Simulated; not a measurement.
CaO in the rock salt type, held in plane at the (001) lattices named and relaxed along the normal at PBE; compressive side. Left out are strains over 5 %, unequal in-plane strains and gaps under 0.1 eV.

Levels used, each named beside its values: PBE (plane waves to 420 eV, PAW); HSE06 (plane waves to 420 eV, PAW). Geometries and values that name no level are of the first. No spin–orbit coupling; PBE gaps are too small against experiment. HSE06 ran on meshes of its own (6×6×4); its edges and gaps are taken over the mesh and over extra points off it, mostly where PBE has its edges.

| in-plane lattice of | in-plane strain (%) | HSE06 gap (eV) |
|---|---|---|
| CdO -2 % | -3.290 | 5.24 |
| CaO -3 % | -3.000 | 5.24 |
| NaF | -2.710 | 5.25 |
| ZrC | -2.530 | 5.25 |
| LuN | -1.440 | 5.28 |
| CdO | -1.320 | 5.28 |
| CaO -1 % | -1.000 | 5.29 |
| CdO +1 % | -0.3300 | 5.31 |

Question: Does y = a + b x describe these rows, with x the second column and y the third?

Answer: The values span 0.07 only, too little against their rounding to fit.
